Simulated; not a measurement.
The work function (top / bottom face where they differ) in a series of structures.

Cell A: a stack of composition Zr16Pt4C16 built on ZrC (rock salt, Fm-3m) (100), with 32 atoms on that crystal's sites, 36 atoms, square cell of 6.66 Å (44.3 Å²), symmetry P4mm, 8.9 Å thick under 16 Å of vacuum, in-plane vectors held at the crystal's, which may strain the added film; planes from bottom to top: Zr4C4 × 4 | Pt4; spin state with PBE: run without spin, k-point mesh 6×6×1.
```
CELL_PARAMETERS angstrom
      6.65940     0.00000     0.00000
      0.00000     6.65940     0.00000
      0.00000     0.00000    25.12162
ATOMIC_POSITIONS crystal
  C  0.00000 0.00000 0.32024
  C  0.25000 0.25000 0.41250
  C  0.00000 0.00000 0.50702
  C  0.25000 0.25000 0.59542
  Zr 0.00000 0.00000 0.41438
  Zr 0.25000 0.25000 0.32329
  Zr 0.00000 0.00000 0.59972
  Zr 0.25000 0.25000 0.50677
  C  0.00000 0.50000 0.32024
  C  0.25000 0.75000 0.41250
  C  0.00000 0.50000 0.50702
  C  0.25000 0.75000 0.59542
  Zr 0.00000 0.50000 0.41438
  Zr 0.25000 0.75000 0.32329
  Zr 0.00000 0.50000 0.59972
  Zr 0.25000 0.75000 0.50677
  C  0.50000 0.00000 0.32024
  C  0.75000 0.25000 0.41250
  C  0.50000 0.00000 0.50702
  C  0.75000 0.25000 0.59542
  Zr 0.50000 0.00000 0.41438
  Zr 0.75000 0.25000 0.32329
  Zr 0.50000 0.00000 0.59972
  Zr 0.75000 0.25000 0.50677
  C  0.50000 0.50000 0.32024
  C  0.75000 0.75000 0.41250
  C  0.50000 0.50000 0.50702
  C  0.75000 0.75000 0.59542
  Zr 0.50000 0.50000 0.41438
  Zr 0.75000 0.75000 0.32329
  Zr 0.50000 0.50000 0.59972
  Zr 0.75000 0.75000 0.50677
  Pt 0.25000 0.25000 0.67449
  Pt 0.25000 0.75000 0.67449
  Pt 0.75000 0.25000 0.67449
  Pt 0.75000 0.75000 0.67449
```

Cell B: a stack of composition Zr16Pt8C16 built on ZrC (rock salt, Fm-3m) (100), with 32 atoms on that crystal's sites, 40 atoms, square cell of 6.66 Å (44.3 Å²), symmetry P4mm, 10.3 Å thick under 17 Å of vacuum, in-plane vectors held at the crystal's, which may strain the added film; planes from bottom to top: Zr4C4 × 4 | Pt4 × 2; spin state with PBE: run without spin, k-point mesh 6×6×1.
```xyz
40
Lattice="6.6594 0.0000 0.0000 0.0000 6.6594 0.0000 0.0000 0.0000 27.0795" Properties=species:S:1:pos:R:3 pbc="T T T"
C      0.0000     0.0000     8.1008
C      1.6648     1.6648    10.4224
C      0.0000     0.0000    12.7932
C      1.6648     1.6648    15.0469
Zr     0.0000     0.0000    10.4753
Zr     1.6648     1.6648     8.1809
Zr     0.0000     0.0000    15.1459
Zr     1.6648     1.6648    12.7978
C      0.0000     3.3297     8.1008
C      1.6648     4.9945    10.4224
C      0.0000     3.3297    12.7932
C      1.6648     4.9945    15.0469
Zr     0.0000     3.3297    10.4753
Zr     1.6648     4.9945     8.1809
Zr     0.0000     3.3297    15.1459
Zr     1.6648     4.9945    12.7978
C      3.3297     0.0000     8.1008
C      4.9945     1.6648    10.4224
C      3.3297     0.0000    12.7932
C      4.9945     1.6648    15.0469
Zr     3.3297     0.0000    10.4753
Zr     4.9945     1.6648     8.1809
Zr     3.3297     0.0000    15.1459
Zr     4.9945     1.6648    12.7978
C      3.3297     3.3297     8.1008
C      4.9945     4.9945    10.4224
C      3.3297     3.3297    12.7932
C      4.9945     4.9945    15.0469
Zr     3.3297     3.3297    10.4753
Zr     4.9945     4.9945     8.1809
Zr     3.3297     3.3297    15.1459
Zr     4.9945     4.9945    12.7978
Pt     1.6648     1.6648    17.0531
Pt     1.6648     4.9945    17.0531
Pt     4.9945     1.6648    17.0531
Pt     4.9945     4.9945    17.0531
Pt     0.0000     0.0000    18.4382
Pt     0.0000     3.3297    18.4382
Pt     3.3297     0.0000    18.4382
Pt     3.3297     3.3297    18.4382
```

Computed with an electronic-structure code (plane waves, PAW), the program's default PAW set, cutoff 420 eV. The structures are at rest with PBE, within the held lattices. Neutral cells; Fermi-Dirac smearing of at most 0.10 eV in the solids, energies taken to zero width. Larger cells are relaxed from a start prepared with the learned potential CHGNet, on a coarser mesh till forces fall under 0.03 eV/Å, which some starts already meet. Cells are local rest points, mostly with their start's symmetry. Spin-orbit coupling is left out. No correction for cell size. A dispersion term ran beside these levels; it doesn't touch the electrons. Vacuum level less Fermi level; the slabs are metallic.

Problem. What does PBE give for the work function (top / bottom face where they differ) of each cell (eV)?

Solution. 
```csv
cell,PBE
A,3.88 / 3.99
B,5.61 / 4.08
```

With PBE the top face's value of B exceeds that of A by 1.73 eV.

The program is a quantum-chemistry and plane-wave code.
